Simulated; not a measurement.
Model: Si(111) 1x1 surface, 12 top atoms, 3 bilayers, bottom bilayer H-capped and fixed, every top atom capped by Cl; cell 11.5 x 13.3 Å; about 7 Å thick over the host's atoms, 36 atoms held. These are PBE-D3(BJ) (plane waves to 420 eV, PAW) values and carry that method's errors. Sampling: 1x1x1 k points. Some slab states were started with spin and the others were run without it. Slab thickness, cell and mesh are as stated and are not converged limits. All energies are electronic energies at 0 K, without vibrations. Each state was relaxed from one prepared geometry.

One H a cell is brought to Si(111):Cl. Relaxed result near the molecule:

```csv
atom,x (Å),y (Å),z (Å)
Si(1),1.906,3.251,9.506
Si(3),-0.014,4.412,8.773
Cl(15),1.910,3.111,11.580
Si(16),0.606,6.300,10.003
Si(18),1.959,7.768,8.769
Cl(30),-0.530,6.975,11.597
Si(35),3.811,4.427,8.777
Si(48),3.918,6.657,9.513
Cl(62),4.015,6.751,11.583
H(d0),1.726,5.670,10.781
```

Question: What is the energy change on arrival against the free H and the slab before, and how much of it is dispersion?

Answer: -0.92 eV (negative: bound); the D3 term gives -0.15 eV of it, the free H being spin-polarised. Bonds to the surface: Si(16)-H(d0) 1.50 Å. A bond of the molecule or of the site has already stretched, broken or formed on arrival.
